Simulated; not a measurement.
A structure of (MgO)1/(ScN)11 rock salt (001) superlattice on ScN off equilibrium:

```yaml
crystal:
  lattice:
    - [3.19008, 0.00000, 0.00000]
    - [0.00000, 3.19008, 0.00000]
    - [0.00000, 0.00000, 26.83897]
  atoms:
    - { symbol: Mg, position: [0.00000, 0.00000, 0.00000] }
    - { symbol: O, position: [0.50000, 0.50000, 0.00000] }
    - { symbol: Sc, position: [0.50000, 0.50000, 0.07978] }
    - { symbol: N, position: [0.00000, 0.00000, 0.07978] }
    - { symbol: Sc, position: [0.00000, 0.00000, 0.16382] }
    - { symbol: N, position: [0.50000, 0.50000, 0.16382] }
    - { symbol: Sc, position: [0.50000, 0.50000, 0.24787] }
    - { symbol: N, position: [0.00000, 0.00000, 0.24787] }
    - { symbol: Sc, position: [0.00000, 0.00000, 0.33191] }
    - { symbol: N, position: [0.50000, 0.50000, 0.33191] }
    - { symbol: Sc, position: [0.50000, 0.50000, 0.41596] }
    - { symbol: N, position: [0.00000, 0.00000, 0.41596] }
    - { symbol: Sc, position: [0.00000, 0.00000, 0.50000] }
    - { symbol: N, position: [0.50000, 0.50000, 0.50000] }
    - { symbol: Sc, position: [0.50000, 0.50000, 0.58404] }
    - { symbol: N, position: [0.00000, 0.00000, 0.58404] }
    - { symbol: Sc, position: [0.00000, 0.00000, 0.66809] }
    - { symbol: N, position: [0.50000, 0.50000, 0.66809] }
    - { symbol: Sc, position: [0.50000, 0.50000, 0.75213] }
    - { symbol: N, position: [0.00000, 0.00000, 0.75213] }
    - { symbol: Sc, position: [0.00000, 0.00000, 0.83618] }
    - { symbol: N, position: [0.50000, 0.50000, 0.83618] }
    - { symbol: Sc, position: [0.50000, 0.50000, 0.92022] }
    - { symbol: N, position: [0.00000, 0.00000, 0.92022] }
```

All values below come from PBE (plane waves to 420 eV, PAW). No spin–orbit coupling. Its k-point mesh 10×10×1, Fermi–Dirac width 0.01 eV.

Problem. What forces act on the atoms (eV/Å, in the order given), and what is the pressure?

Solution. 
| atom | Fx | Fy | Fz |
|---|---|---|---|
| Mg1 | 0.000 | 0.000 | 0.000 |
| O2 | 0.000 | 0.000 | 0.000 |
| Sc3 | 0.000 | 0.000 | 0.417 |
| N4 | 0.000 | 0.000 | 0.134 |
| Sc5 | 0.000 | 0.000 | -0.043 |
| N6 | 0.000 | 0.000 | -0.029 |
| Sc7 | 0.000 | 0.000 | 0.003 |
| N8 | 0.000 | 0.000 | -0.006 |
| Sc9 | 0.000 | 0.000 | 0.003 |
| N10 | 0.000 | 0.000 | -0.002 |
| Sc11 | 0.000 | 0.000 | 0.001 |
| N12 | 0.000 | 0.000 | -0.001 |
| Sc13 | 0.000 | 0.000 | 0.000 |
| N14 | 0.000 | 0.000 | 0.000 |
| Sc15 | 0.000 | 0.000 | -0.001 |
| N16 | 0.000 | 0.000 | 0.001 |
| Sc17 | 0.000 | 0.000 | -0.003 |
| N18 | 0.000 | 0.000 | 0.002 |
| Sc19 | 0.000 | 0.000 | -0.003 |
| N20 | 0.000 | 0.000 | 0.006 |
| Sc21 | 0.000 | 0.000 | 0.043 |
| N22 | 0.000 | 0.000 | 0.029 |
| Sc23 | 0.000 | 0.000 | -0.417 |
| N24 | 0.000 | 0.000 | -0.134 |

Pressure: -0.13 GPa.
